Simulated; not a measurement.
Bader charge (e) of the atoms of the slab's upper half, from the top down, for a constructed model of the (100) surface of rock-salt TaC, a layer of Mo, one atom over each Ta (bottom of the slab: a bare face, its two planes held).

The numbers are results of PBE (plane waves to 420 eV, PAW), not measurements.

Model: 13-atom slab, 14.5 Å thick at the start, 12x12x1 mesh, Fermi-Dirac 0.1 eV, dipole correction, 4 atoms held, the rest relaxed; symmetry of the start imposed; no spin, no spin-orbit, no U. In PBE it lies 2.77 eV a 1x1 cell over the lowest computed structure of the same composition (a layer of Mo, one atom over each C).

```tsv
atom	depth (Å)	Bader charge (e)
Mo13	0.00	-0.07
Ta12	2.71	1.77
C11	2.74	-1.71
C9	4.96	-1.88
Ta10	5.01	1.89
```
